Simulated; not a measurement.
Levels about the gap of amorphous Si12B24N40 (76 atoms in a cell of 915 Å³, 2.10 g/cm³; zone centre alone, so wide bands show as single levels with stretches between that a denser mesh fills), at the geometry that PBE relaxed, where it gives -1.2 GPa on a denser mesh. The participation number counts the atoms over which a state spreads; weights are charges in smoothed Voronoi cells. The levels come from a single point, so bond lengths are those of that geometry. Method of the levels: PBE, scalar-relativistic without spin-orbit coupling. Sampling: the zone centre alone; Fermi-Dirac width 0.02 eV; no spin polarisation. At PBE the levels at both edges of the gap are localised (band-tail or defect states), and the nearest spread-out levels lie 3.5 eV apart at the zone centre.

Preparation: random packing, a CHGNet melt and quench, and a DFT relaxation. N atoms were pushed apart under 1.9 Å during the dynamics, to hinder bonds among them. The hot cell started wider than the set density and was brought back towards it in steps. It is the lowest in DFT energy of 2 quenches. It is a model cell: composition and starting density were chosen by hand, and all elements were melted together. No dispersion term was used. Its density started from a set value of 2.10 and ended at 2.10 g/cm³. The simulated quench (nominally 760 K/ps over its main leg) is rapid and tends to freeze in more defects than a deposited or slowly cooled glass has. A cell of this size samples the disorder only roughly. The volume was held where the preparation left it and the shape relaxed, at a PBE pressure of -1.2 GPa (tension). Stress components on the final sampling reach 1.2 GPa.

```csv
"E - E(highest filled), eV",filling,participation number,largest on,weight N,weight B,weight Si
-1.53,filled,14.0,"N, 3 neighbours",0.85,0.12,0.04
-1.50,filled,12.5,"N, 3 neighbours",0.85,0.10,0.05
-1.34,filled,12.0,"N, 3 neighbours",0.87,0.09,0.04
-1.27,filled,21.2,"N, 3 neighbours",0.87,0.08,0.05
-1.00,filled,12.4,"N, 2 neighbours",0.86,0.10,0.05
-0.82,filled,11.9,"N, 3 neighbours",0.87,0.09,0.04
0.00,filled,2.9,"N, 2 neighbours",0.87,0.07,0.06
1.88,empty,5.6,"Si, 3 neighbours",0.38,0.21,0.41
2.19,empty,21.3,"B, 3 neighbours",0.32,0.56,0.12
2.41,empty,20.6,"B, 2 neighbours",0.35,0.48,0.18
2.52,empty,31.3,"B, 3 neighbours",0.35,0.50,0.15
2.88,empty,29.9,"B, 2 neighbours",0.36,0.56,0.08
2.95,empty,31.7,"B, 3 neighbours",0.33,0.55,0.12
3.07,empty,33.0,"B, 2 neighbours",0.33,0.56,0.10
```

Most localised among these is the filled level at +0.00 eV, on a N atom, which has 2 neighbours (B 1.35 Å, Si 1.63 Å).
